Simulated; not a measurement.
An input for CdSe/HgTe zinc blende (001) superlattice Cd6Hg6Se7Te5 on CdSe, with like interfaces (CdSe held in this type, which need not be the stable form):

Input:
```yaml
crystal:
  lattice:
    - [4.381661105, 0.0, 0.0]
    - [0.0, 4.381661105, 0.0]
    - [0.0, 0.0, 39.267487563]
  atoms:
    - { symbol: Cd, position: [0.0, 0.0, 0.0394398] }
    - { symbol: Se, position: [0.5, 0.0, 0.0788797] }
    - { symbol: Cd, position: [0.5, 0.5, 0.1183195] }
    - { symbol: Se, position: [0.0, 0.5, 0.1577594] }
    - { symbol: Cd, position: [0.0, 0.0, 0.1971992] }
    - { symbol: Se, position: [0.5, 0.0, 0.236639] }
    - { symbol: Cd, position: [0.5, 0.5, 0.2760789] }
    - { symbol: Se, position: [0.0, 0.5, 0.3155187] }
    - { symbol: Cd, position: [0.0, 0.0, 0.3549586] }
    - { symbol: Se, position: [0.5, 0.0, 0.3943984] }
    - { symbol: Cd, position: [0.5, 0.5, 0.4338382] }
    - { symbol: Se, position: [0.0, 0.5, 0.4732781] }
    - { symbol: Hg, position: [0.0, 0.0, 0.5151472] }
    - { symbol: Te, position: [0.5, 0.0, 0.5594456] }
    - { symbol: Hg, position: [0.5, 0.5, 0.6037439] }
    - { symbol: Te, position: [0.0, 0.5, 0.6480423] }
    - { symbol: Hg, position: [0.0, 0.0, 0.6923407] }
    - { symbol: Te, position: [0.5, 0.0, 0.736639] }
    - { symbol: Hg, position: [0.5, 0.5, 0.7809374] }
    - { symbol: Te, position: [0.0, 0.5, 0.8252358] }
    - { symbol: Hg, position: [0.0, 0.0, 0.8695342] }
    - { symbol: Te, position: [0.5, 0.0, 0.9138325] }
    - { symbol: Hg, position: [0.5, 0.5, 0.9581309] }
    - { symbol: Se, position: [0.0, 0.5, 0.0] }
basis:
  ecutwfc: 420
  ecutrho_ratio: 4
  xc_grid: 2
kpoints:
  mp_grid: { grid: [7, 7, 1] }
hamiltonian:
  xc: pbe
  dispersion: none
  pseudopotentials: { kind: paw }
scf:
  n_extra_bands: 28
  occupations: { method: fermi_dirac, width: 0.01 }
output:
  forces: true
  stress: true
  eigenstates:
    kpoints:
      - [0, 0, 0]
      - [0, 0, 0.5]
      - [0.5, 0.5, 0]
      - [0.5, 0, 0]
      - [0, 0.5, 0]
    e_range: [-4.0, 6.0]
    localisation: true
relax:
  f_tol: 0.02
  max_steps: 60
  cell: { fix: [a, b, angles], stress_tol: 0.08 }
```

The numbers are results of PBE (plane waves to 420 eV, PAW), not measurements. Spin–orbit coupling is left out. Its k-point mesh 7×7×1, Fermi–Dirac width 0.01 eV.

Question: What does the end of the output print (band table and long remarks left out, numbers rounded to eight decimals)?

Answer: 
```
SCF converged after 8 iterations
Free energy (F): -205600.022133 eV
Harris-Foulkes:  -205600.022133 eV  (|F-HF|=1.60e-9)
Internal energy: -205600.021364 eV  (E = F + TS)
E sigma→0 (E₀):  -205600.021748 eV
Entropy (-TS):   -0.000770 eV (-0.032 meV/atom)
Fermi energy:    7.905433 eV
--- Per-component energies (eV) ---
  E_band       = -10291.605161
  E_kinetic    = 8375.799761
  E_local      = -77831.722462  (includes V_loc(G=0)·N_el)
  E_nonlocal   = -5083.951279
  E_hartree    = 37304.674997
  E_xc         = -3728.579180
  E_vxc        = -4104.193732  (∫ρ·V_xc dr)
  E_paw        = -120858.774762  (= ΣΔE_a)
  E_vpaw       = -6256.885612  (= ΣTr[D̂ρ^β])
  E_aug_tail   = 0.000179  (compensation charges beyond the density's cutoff)
  E_ewald      = -43777.468618
  E_smearing   = -0.000770  (= −TS)
  E_closure    = 0.000000  (closes the sum)
  Σ components = -205600.022133   (vs F -205600.022133, Δ=0.00e0)
--- Forces (eV/Å), atoms counted from 1 ---
  atom   1  Cd    0.00000000    0.00000000    -0.01309753
  atom   2  Se     0.00000000     0.00000000    -0.00333401
  atom   3  Cd    0.00000000    0.00000000     0.00147788
  atom   4  Se     0.00000000     0.00000000     0.00209761
  atom   5  Cd    0.00000000    0.00000000     0.00100389
  atom   6  Se     0.00000000     0.00000000    0.00000000
  atom   7  Cd    0.00000000    0.00000000    -0.00100389
  atom   8  Se     0.00000000     0.00000000    -0.00209761
  atom   9  Cd    0.00000000    0.00000000    -0.00147788
  atom  10  Se     0.00000000     0.00000000     0.00333401
  atom  11  Cd    0.00000000    0.00000000     0.01309753
  atom  12  Se     0.00000000     0.00000000    -0.00639913
  atom  13  Hg    0.00000000    0.00000000     0.00381091
  atom  14  Te     0.00000000     0.00000000    -0.00991057
  atom  15  Hg     0.00000000     0.00000000    -0.00316031
  atom  16  Te     0.00000000     0.00000000     0.00405466
  atom  17  Hg     0.00000000     0.00000000     0.00190869
  atom  18  Te     0.00000000     0.00000000    0.00000000
  atom  19  Hg     0.00000000     0.00000000    -0.00190869
  atom  20  Te     0.00000000     0.00000000    -0.00405466
  atom  21  Hg     0.00000000     0.00000000     0.00316031
  atom  22  Te     0.00000000     0.00000000     0.00991057
  atom  23  Hg    0.00000000    0.00000000    -0.00381091
  atom  24  Se     0.00000000     0.00000000     0.00639913
  max |Σ_I F_I| component: 6.80e-17 eV/Å
--- Stress (GPa, compression-positive) ---
        1.331204       0.000000       0.000000
        0.000000       1.331204       0.000000
        0.000000       0.000000      -0.016516
  P = ⅓ Tr σ = 0.8820 GPa (8.820 kbar)
--- Relaxed structure (3 steps of the walk, 3 accepted, 1 SCFs on fresh bases) ---
  F+E_penalty+E_count = -205600.02213328 eV   max|allowed force component| = 1.310e-2 eV/Å   (the final SCF, on the basis selected at the relaxed cell)
  cell:  # Å, volume = 765.6548 Å³
    - [4.38166111, 0.0, 0.0]
    - [0.0, 4.38166111, 0.0]
    - [0.0, 0.0, 39.88002412]
  atoms:
    - { symbol: Cd, position: [0.0, 0.0, 0.04248065] }
    - { symbol: Se, position: [0.5, 0.0, 0.08125702] }
    - { symbol: Cd, position: [0.5, 0.5, 0.12014504] }
    - { symbol: Se, position: [0.0, 0.5, 0.15893944] }
    - { symbol: Cd, position: [0.0, 0.0, 0.19780031] }
    - { symbol: Se, position: [0.5, 0.0, 0.23663904] }
    - { symbol: Cd, position: [0.5, 0.5, 0.27547778] }
    - { symbol: Se, position: [0.0, 0.5, 0.31433864] }
    - { symbol: Cd, position: [0.0, 0.0, 0.35313305] }
    - { symbol: Se, position: [0.5, 0.0, 0.39202106] }
    - { symbol: Cd, position: [0.5, 0.5, 0.43079743] }
    - { symbol: Se, position: [0.0, 0.5, 0.46986076] }
    - { symbol: Hg, position: [0.0, 0.0, 0.50994068] }
    - { symbol: Te, position: [0.5, 0.0, 0.55532020] }
    - { symbol: Hg, position: [0.5, 0.5, 0.60046232] }
    - { symbol: Te, position: [0.0, 0.5, 0.64589546] }
    - { symbol: Hg, position: [0.0, 0.0, 0.69122298] }
    - { symbol: Te, position: [0.5, 0.0, 0.73663904] }
    - { symbol: Hg, position: [0.5, 0.5, 0.78205510] }
    - { symbol: Te, position: [0.0, 0.5, 0.82738262] }
    - { symbol: Hg, position: [0.0, 0.0, 0.87281576] }
    - { symbol: Te, position: [0.5, 0.0, 0.91795788] }
    - { symbol: Hg, position: [0.5, 0.5, 0.96333740] }
    - { symbol: Se, position: [0.0, 0.5, 0.00341732] }
```

Cost: about 25 core-minutes (a rough figure).
